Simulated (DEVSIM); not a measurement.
Structure: Schottky contact on n-type In0.49Ga0.51P, at 300 K.

```csv
layer (left to right),material,thickness (μm),Nd (cm⁻³),τn (s),τp (s)
1,In0.49Ga0.51P,19.0,2.8e16,8e-10,8e-10
```

Left contact: Schottky, work function 5.12 eV, emission velocity 7.1e6 cm/s. Right contact: ohmic. Voltage is applied to the left contact. Recombination: SRH at mid-gap, radiative. Mobility is μmin + (μ − μmin)/(1 + (N/Nref)^α).

The device is made up for the run: typed textbook-type constants, with dimensions and the other settings drawn at random. Values at 300 K.

| parameter | In0.49Ga0.51P |
|---|---|
| gap (eV) | 1.89 |
| affinity (eV) | 4 |
| permittivity | 11.8 |
| Nc (cm⁻³) | 9e17 |
| Nv (cm⁻³) | 1.3e19 |
| μn (cm²/Vs) | 1500 |
| μp (cm²/Vs) | 80 |
| μn,min | 400 |
| μp,min | 15 |
| Nref,n | 2e16 |
| Nref,p | 1.5e17 |
| αn | 0.7 |
| αp | 0.8 |
| B (cm³/s) | 1e-10 |

Model (solved in DEVSIM): 1D drift-diffusion, Boltzmann statistics, complete ionisation; no tunnelling, impact ionisation, image-force lowering or self-heating. Metal contacts follow the ideal Schottky-Mott rule: no Fermi-level pinning, no interface dipoles.

The metal work function was swept, all else fixed.

```
metal work function (eV)  potential step across the device at zero bias (V)  largest field in the device at zero bias (V/cm)  dark forward voltage at 1 A/cm² (V)  dark forward voltage at 100 A/cm² (V)
------------------------  -------------------------------------------------  -----------------------------------------------  -----------------------------------  -------------------------------------
4.97                                                                  0.880                                            85000                                0.617                                  0.788
5.02                                                                  0.930                                            88000                                0.667                                  0.838
5.07                                                                  0.980                                            90000                                0.717                                  0.888
5.12                                                                  1.030                                            93000                                0.767                                  0.938
5.17                                                                  1.080                                            95000                                0.817                                  0.988
5.22                                                                  1.130                                            97000                                0.867                                  1.038
5.27                                                                  1.180                                            99000                                0.917                                  1.088
5.32                                                                  1.230                                           100000                                0.967                                  1.138
```

From the first row to the last the potential step across the device at zero bias goes from 0.880 to 1.230. From the first row to the last the largest field in the device at zero bias goes from 85000 to 100000.
